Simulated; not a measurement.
Take Pd in the fcc (Cu type) structure (space group Fm-3m, No. 225; relaxed with 0.1 eV smearing) as the base.

```xyz
1
Lattice="0.0000 1.9727 1.9727 1.9727 0.0000 1.9727 1.9727 1.9727 0.0000" Properties=species:S:1:pos:R:3 pbc="T T T"
Pd     0.0000     0.0000     0.0000
```

Cartesian axes are those of the cell as printed.

The values are results of PBE (plane waves to 420 eV, PAW, no spin-orbit coupling), earlier PAW set, not measurements.

Before the change:

```
Item                                Value
-----------------------------  ----------
Pressure                          0.0 GPa
Shortest interatomic distance  5.272 bohr
```

The change: the cell is compressed by 3.45 % along x with no lateral relaxation, atoms relaxed at fixed cell.

What does the calculation give for the pressure, shortest interatomic distance and energy relative to the base after the change?

The pressure (mean of the normal stresses, compression positive) goes from zero to 6.5 GPa; the shortest interatomic distance decreases by 0.090 bohr, from 5.272 bohr to 5.182 bohr; the energy grows by 12 meV/atom.

The cells carry an imposed strain or load. No phonon test of stability was made. The final runs are not spin-polarised.

The program is a first-principles code.
